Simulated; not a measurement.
Stackings of close-packed Co layers, whether or not another structure of Co lies lower:

A. Co, stacking ACBACABACBABCBACBC
B. Co, stacking ACBC
C. Co, stacking AC

Method: PBE (plane waves to 420 eV, PAW). Spin–orbit coupling is left out.

Order them by energy over the cubic form, lowest first.

C (-15 meV/atom), B (-10 meV/atom), A (-6 meV/atom)
